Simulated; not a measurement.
**CsSnI3, pressure series**

The parent structure is CsSnI3 in the cubic perovskite structure (space group Pm-3m, No. 221; a = 6.271 Å).

Cell and atoms are relaxed at each pressure.

Calculations: PBE (PAW; 420 eV plane waves; no SOC), earlier PAW set.

```csv
change,shortest interatomic distance,band gap
base,3.136 Å,0.45 eV
pressure −2 GPa,3.372 Å,1.15 eV
pressure −1 GPa,?,0.78 eV
pressure 0.3 GPa,3.123 Å,0.40 eV
pressure 0.7 GPa,3.099 Å,0.30 eV
pressure 1.5 GPa,3.059 Å,0.11 eV
pressure 3 GPa,?,zero
pressure 5 GPa,2.937 Å,zero
pressure 7.5 GPa,?,zero
pressure 10 GPa,2.830 Å,zero
```

**Question.** Complete the table.

**Answer.** 
- pressure −1 GPa, shortest interatomic distance: 3.226 Å
- pressure 3 GPa, shortest interatomic distance: 2.998 Å
- pressure 7.5 GPa, shortest interatomic distance: 2.877 Å

The mesh was chosen for an insulator and is coarse for the gapless case. With I present, leaving out spin-orbit coupling can change the band edges. Load acts through the strain it causes; cell and atoms are relaxed under it. No phonon test of stability was made. Competing high-pressure phases were not computed. The final runs are not spin-polarised. Many cubic perovskites are stable only at high temperature; tilts and polar distortions were not tested. The zero or small gap of CsSnI3 under pressure 0.7 GPa, CsSnI3 under pressure 1.5 GPa, CsSnI3 under pressure 3 GPa and CsSnI3 under pressure 5 GPa can change with the level of theory.
